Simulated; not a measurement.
BeTe under load (space group F-43m), PBEsol with spin-orbit coupling, rigid bands. Condition of this run: hydrostatic pressure 2 GPa (the target of the relaxation). Band gap 1.46 eV, N_c = 2.23e19 cm⁻³ and N_v = 1.24e19 cm⁻³ at 300 K, conductivity masses of 0.355 mₑ (electrons) and 0.369 mₑ (holes). Take k_BT = 0.02585 eV.

Task: What thermal injection velocity √(2k_BT/πm) limits a ballistic channel?

Result: 9.03e6 cm/s for electrons and 8.86e6 cm/s for holes, a ratio of √(m_h/m_e) = 1.02, for dilute carriers.

Task: Find the intrinsic carrier density and the intrinsic Fermi level.

Result: n_i = √(N_c N_v) exp(−E_g/2k_BT) = 1.66e19 × exp(−28.24) = 9.1e6 cm⁻³. The level lies (k_BT/2) ln(N_v/N_c) = -8 meV from mid-gap (positive towards the conduction band). Each 0.1 eV added to the gap lowers n_i by a factor of 6.9.

Task: A film of it is 8 nm thick. Estimate the confinement energies in an infinite well.

Result: ħ²π²/(2m t²) = 0.376 eV·nm²/(m/mₑ × t²) gives 16.6 meV for electrons and 15.9 meV for holes, so the gap would widen to about 1.49 eV. Finite barriers and nonparabolic bands lower this, and with several valleys or bands the heaviest mass along the normal sets the lowest level, not this average.

Rigid bands with the computed gap; masses take one relaxation time for all states.
